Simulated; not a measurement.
**What uniaxial strain ε_zz = +1.00 % does to AlN**

The reference is AlN in the zinc blende structure (space group F-43m, No. 216; a = 4.4032 Å). Axes: x, y, z lie along the cube axes.

It is then changed as follows: uniaxial strain ε_zz = +1.00 %, all other strain components held at zero, atoms relaxed at fixed cell.

Computed with an electronic-structure code, PBE, PAW, cutoff 420 eV, without spin-orbit coupling. Settings: 13×13×13 k-points, 0.05 eV Fermi–Dirac smearing.

| quantity | base | changed | shift |
|---|---|---|---|
| volume per atom | 10.67 Å³ | 10.78 Å³ | +0.11 Å³ |
| space group | F-43m (No. 216) | I-4m2 (No. 119) | – |
| energy relative to the base (free energy F) | 0 meV/atom | +0.9 meV/atom | +0.9 meV/atom |
| band gap | 3.31 eV | 3.28 eV | -0.03 eV |
| gap character | – | indirect, Γ → X | – |
| electron mass | 0.53 mₑ along k, 0.33 mₑ across (at X) | 0.53 mₑ along k, 0.33 mₑ across (at X) | – |
| valley order (the lowest conduction-band minima on the path, energy above the VBM, named in the base's zone) | X along ⟨100⟩ 3.31 eV; Γ 3.98 eV | X along [010] 3.28 eV; X along [001] 3.32 eV; Γ 3.87 eV | – |
| stress (xx, yy, zz, yz, xz, xy; compression positive) | – | (-1.43, -1.43, -2.80, 0.00, 0.00, 0.00) GPa | – |

Final structure:

```xyz
2
Lattice="0.0000 2.2016 2.2236 2.2016 0.0000 2.2236 2.2016 2.2016 0.0000" Properties=species:S:1:pos:R:3 pbc="T T T"
Al     0.0000     0.0000     0.0000
N      1.1008     1.1008     1.1118
```

Effective masses come from finite differences of ±0.01 Å⁻¹. Along k means along the line from Γ to the band edge. No phonon test of stability was made. This is not the structure that AlN has at room temperature and ambient pressure. k-point labels follow each cell's own Brillouin zone.
